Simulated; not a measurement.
Corundum Ga₂O₃ (metastable phase): smallest direct gap on the k points sampled by level of theory

No measured gap is given here.

```csv
level (code),value (eV),cell (Å³/atom)
LDA+SOC,3.06,9.61
PBEsol+SOC,3.06,9.61
PBE-D3(BJ),2.82,9.89
r²SCAN+SOC,3.83,9.61
dielectric-dependent PBE hybrid,5.41,9.61
PBE0+SOC,5.60,9.61
Hartree–Fock,14.15,9.61
```

At these levels the smallest gap is indirect and lower: LDA+SOC 2.81, PBEsol+SOC 2.80, PBE-D3(BJ) 2.58, r²SCAN+SOC 3.58, dielectric-dependent PBE hybrid 5.17, PBE0+SOC 5.36, Hartree–Fock 13.94 eV. Computed values are for a static lattice. Levels without +SOC have no spin–orbit coupling; where heavier elements are present it shifts gaps, mostly down, and can invert bands.  The dielectric-dependent PBE hybrid took an exact-exchange fraction of 0.231 (1/ε∞ as computed). Values are at the measured cell (atoms relaxed with PBEsol); PBE-D3(BJ) at the level's own relaxed cell. Cutoffs and k meshes differ between the levels. The program's density-functional and Hartree–Fock values are scalar-relativistic unless marked +SOC, with PAW data made under PBE.

The program is a code for electronic structure.
